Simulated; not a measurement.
# CuI: pressure 7.5 GPa

Take CuI in the wurtzite structure (space group P6_3mc, No. 186; a = 4.187 Å, c = 6.898 Å) as the base.

One thing is altered: cell and atoms relaxed at a pressure of 7.5 GPa.

Calculations: PBEsol, no SOC. k-mesh 9×9×5 (Γ-centred); smearing 0.05 eV (Fermi–Dirac).

```json
[
 {"quantity": "volume per atom", "base": "26.18 Å³", "changed": "23.36 Å³", "shift": "-2.82 Å³"},
 {"quantity": "density", "base": "6.04 g/cm³", "changed": "6.77 g/cm³", "shift": "+0.73 g/cm³"},
 {"quantity": "lattice parameter a", "base": "4.187 Å", "changed": "4.019 Å", "shift": "-0.168 Å"},
 {"quantity": "c/a ratio", "base": "1.647", "changed": "1.662", "shift": "+0.0142"},
 {"quantity": "shortest interatomic distance", "base": "2.569 Å", "changed": "2.469 Å", "shift": "-0.100 Å"},
 {"quantity": "enthalpy H = E + PV relative to the base's energy", "base": "–", "changed": "+1.15 eV/atom", "shift": "–"},
 {"quantity": "band gap", "base": "1.22 eV", "changed": "1.57 eV", "shift": "+0.35 eV"},
 {"quantity": "gap character", "base": "direct at Γ", "changed": "direct at Γ", "shift": "–"},
 {"quantity": "width of the top valence band", "base": "1.46 eV", "changed": "1.88 eV", "shift": "+0.42 eV"},
 {"quantity": "electron mass", "base": "0.13 mₑ along c, 0.15 mₑ across (at Γ)", "changed": "0.13 mₑ along k, 0.16 mₑ across (at Γ)", "shift": "–"},
 {"quantity": "valence-band top at Γ (three highest levels, from the VBM)", "base": "0.00, 0.00, -0.09 eV", "changed": "0.00, 0.00, -0.13 eV", "shift": "–"}
]
```

With I present, leaving out spin-orbit coupling can change the band edges. Load acts through the strain it causes; cell and atoms are relaxed under it. Masses are band curvatures over ±0.01 Å⁻¹ around the edge. Along k means along the line from Γ to the band edge. No phonon test of stability was made. Tetrahedral semiconductors of this kind turn to denser phases somewhere between about 1 and 50 GPa; those were not computed, so compressed cells here can lie past the real transition. All final runs are without spin polarisation. This is not the structure that CuI has at room temperature and ambient pressure.
